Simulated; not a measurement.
The reference is Na in the bcc (W type) structure (space group Im-3m, No. 229; a = 4.222 Å).

The other end (x = 1) is H in the bcc (W type) structure (space group Im-3m, No. 229): 2.93 Å³/atom, gap zero. This is a hypothetical atomic metal, not the molecular H₂ that hydrogen forms in nature.

Method: r2SCAN, PAW, cutoff 500 eV, scalar-relativistic without spin-orbit coupling.

Before the change:

```
Property                        Result
-----------------------------  -------
Shortest interatomic distance  3.656 Å
```

Perturbation: H replaces 75.0 % of the Na, ordered in a cell of 4 atoms (starting symmetry R-3m) and fully relaxed.

Starting cell:

```
CELL_PARAMETERS angstrom
     -1.42610     1.42610     1.42610
     -1.42610    -4.27830     1.42610
      4.27830     1.42610     1.42610
ATOMIC_POSITIONS crystal
  H  0.00000 0.00000 0.00000
  Na 0.50000 0.50000 0.00000
  H  0.00000 0.50000 0.50000
  H  0.50000 0.00000 0.50000
```

Question: Predict the new deviation of the volume from the linear.

Answer: The deviation of the volume from the linear (Vegard-type) interpolation is -28.6 %.

Question: Predict the new mixing energy.

Answer: The mixing energy comes out as -0.22 eV/atom (to 0.01 eV only: unlike meshes or grids). It is taken against bcc Na and atomic bcc H, so it doesn't show that the compound is stable against Na and H₂.

Question: Estimate the effect on the shortest interatomic distance.

Answer: The shortest interatomic distance shrinks by 1.633 Å, from 3.656 Å to 2.023 Å. The cell relaxes away from the starting bcc arrangement of its atoms to Im-3m, where Na alone forms a bcc lattice and H sits midway between Na atoms along the cube edges.

These are small ordered cells, not random alloys; other orderings at the same x differ. No symmetry-breaking start was tried, so stability is untested.
